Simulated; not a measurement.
**By hand: formation energy of NaC24 (P6/mmm) from the elements**

We look at the formation energy of NaC24 (P6/mmm) from the elements. Reaction: Na (bcc) + 24 C (graphite) → NaC24 (P6/mmm). The sign is products less reactants. The value is per atom of the solid.

NaC24 (P6/mmm), 25 atoms in the cell; this is a structure built by hand that this text hasn't matched to a measured one. Conventional cell: a = 8.5666 Å, b = 8.5666 Å, c = 4.3636 Å, α = 90.00°, β = 90.00°, γ = 120.00°.

Setting: static, neutral cells (PAW) whose structures rest at the PBE+D3(BJ) level. The program runs with its default PAW set. Other levels take these structures, unless marked own geometry. The lattices are those relaxed with PBE+D3(BJ), so at other levels the solids can be strained, which adds to the spread. Larger cells are relaxed from a start prepared with the learned potential CHGNet, on a coarser mesh till forces fall under 0.03 eV/Å, which some starts already meet.

Total energies of the cells in eV, at zero smearing width. They compare only within one column; the weights balance every element.

```json
[
 {"cell": "NaC24 (P6/mmm)", "atoms": "25", "weight": "+1", "r2SCAN+D4": "-7529.94748", "r2SCAN+D4 (own geometry)": "-7529.98004"},
 {"cell": "Na (bcc)", "atoms": "1", "weight": "−1", "r2SCAN+D4": "-1488.61010", "r2SCAN+D4 (own geometry)": "-1488.61925"},
 {"cell": "C (graphite)", "atoms": "4", "weight": "−6", "r2SCAN+D4": "-1006.96431", "r2SCAN+D4 (own geometry)": "-1006.97076"}
]
```

r2SCAN+D4: (-7529.94748) − (-1488.61010) − 6 × (-1006.96431) = 0.448 eV; dividing by 25 atoms gives 0.02 eV/atom.

r2SCAN+D4 (own geometry): (-7529.98004) − (-1488.61925) − 6 × (-1006.97076) = 0.464 eV; dividing by 25 atoms gives 0.02 eV/atom.

What follows from the r2SCAN+D4 value: A formula unit of NaC24 has 25 atoms, so it forms with 0.0179 × 25 = 0.448 eV, or 43.2 kJ/mol at 96.485 kJ/mol per eV.
